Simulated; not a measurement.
The starting structures come from a database of crystals and need not be the phases stable at ambient conditions.

By PBEsol, the system below comes out a metal.

A figure of merit of an interconnect metal is its ballistic conductance per area.

Consider the following.

```yaml
crystal:
  lattice:
    - [6.47422, 0.00000, 0.00000]
    - [0.68757, 6.43760, 0.00000]
    - [2.61645, 2.35188, 2.13596]
  atoms:
    - { symbol: Fe, position: [0.50000, 0.00000, 0.50000] }
    - { symbol: Fe, position: [0.50000, 0.50000, 0.00000] }
    - { symbol: Fe, position: [0.00000, 0.50000, 0.50000] }
    - { symbol: Ge, position: [0.00000, 0.00000, 0.00000] }
    - { symbol: Ge, position: [0.66667, 0.33333, 0.50000] }
    - { symbol: Ge, position: [0.33333, 0.66667, 0.50000] }
```

Space group of this cell: P6/mmm. The cell is taken as given; by PBEsol its mean pressure is -10.3 GPa.

Signs of the converged moments (0: under 0.4 μB), in the order of the atoms: + + + 0 0 0.

The current flows along the normal of the first two printed cell vectors, the (111) plane of the conventional cell. No spin-orbit coupling; the value is a mean over 0.1 eV about the Fermi level. The run is spin-polarised; the ferromagnetic order is imposed and was not compared with others.

Task: Give the ballistic conductance per area that PBEsol yields.

Result: 0.71 × 10¹⁵ S/m² for both spins, 0.31 from spin up and 0.40 from spin down (polarisation -12 %).
